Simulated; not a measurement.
Cell of Al-slab on TiN(111), N-ended-slab (a run towards one local minimum of the spacing) (facing atoms over hollows or bridges; layers strained to one cell), with its geometry taken from a PBE+D3(BJ) run:

```yaml
crystal:
  lattice:
    - [3.02495, 0.00000, 0.00000]
    - [-1.51248, 2.61969, 0.00000]
    - [0.00000, 0.00000, 33.87200]
  atoms:
    - { symbol: N, position: [0.33333, 0.66667, 0.27852] }
    - { symbol: Ti, position: [0.66667, 0.33333, 0.30076] }
    - { symbol: N, position: [0.00000, 0.00000, 0.34565] }
    - { symbol: Ti, position: [0.33333, 0.66667, 0.37866] }
    - { symbol: N, position: [0.66667, 0.33333, 0.41501] }
    - { symbol: Ti, position: [0.00000, 0.00000, 0.44847] }
    - { symbol: N, position: [0.33333, 0.66667, 0.49190] }
    - { symbol: Al, position: [0.00000, 0.00000, 0.52408] }
    - { symbol: Al, position: [0.33333, 0.66667, 0.58871] }
    - { symbol: Al, position: [0.66667, 0.33333, 0.65215] }
    - { symbol: Al, position: [0.00000, 0.00000, 0.71734] }
```

The numbers are results of r2SCAN (plane waves to 500 eV, PAW), not measurements. No spin–orbit coupling; the runs are not spin-polarised. Its k-point mesh 18×18×1, Fermi–Dirac width 0.05 eV. A dipole correction is on.

Q: Give the plane-averaged electrostatic potential energy of an electron along the normal (the smooth PAW potential), about its mean over the cell, from 5 Å under the lowest atom to 5 Å over the highest.

A: (z (Å), V (eV)): (4.471, 7.64); (4.878, 7.64); (5.284, 7.64); (5.690, 7.64); (6.097, 7.64); (6.639, 7.64); (7.045, 7.63); (7.452, 7.61); (7.858, 7.51); (8.265, 7.07); (8.671, 5.31); (9.078, -2.22); (9.484, -11.38); (9.891, -13.10); (10.297, -11.17); (10.839, -5.22); (11.246, -3.44); (11.652, -7.96); (12.058, -8.81); (12.465, -10.50); (12.871, -12.41); (13.278, -9.65); (13.684, -8.07); (14.091, -9.85); (14.497, -9.39); (15.039, -12.26); (15.446, -11.48); (15.852, -5.98); (16.259, -4.86); (16.665, -8.55); (17.071, -7.93); (17.478, -6.43); (17.884, -6.50); (18.291, -5.02); (18.697, -0.94); (19.239, -2.92); (19.646, -5.64); (20.052, -5.95); (20.459, -4.71); (20.865, -1.03); (21.272, -1.87); (21.678, -5.29); (22.085, -5.93); (22.491, -5.27); (22.897, -1.82); (23.439, -1.38); (23.846, -5.01); (24.252, -5.79); (24.659, -5.32); (25.065, -1.78); (25.472, 2.16); (25.878, 3.75); (26.285, 4.35); (26.691, 4.57); (27.098, 4.64); (27.640, 4.66); (28.046, 4.67); (28.452, 4.67); (28.859, 4.67); (29.265, 4.67)
